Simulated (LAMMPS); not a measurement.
Symmetric tilt boundaries about [1-10] in Ni (fcc) at 0 K, each the lowest of many starting structures.

Method: classical force field (static), pair style meam, file Ni.meam (LAMMPS).

| rotation (°) | energy | Σ | excess volume | plane |
|---|---|---|---|---|
| 38.9 | 0.897 J/m² | 9 | 0.24 Å | (114) |
| 70.5 | 0.713 J/m² | 3 | 0.21 Å | (112) |
| 109 | 0.062 J/m² | 3 | 0.01 Å | (111) |
| 130 | 1.14 J/m² | 11 | 0.28 Å | (332) |

Caution: for some boundaries under three starts reached the lowest energy, so a lower structure may have been missed.
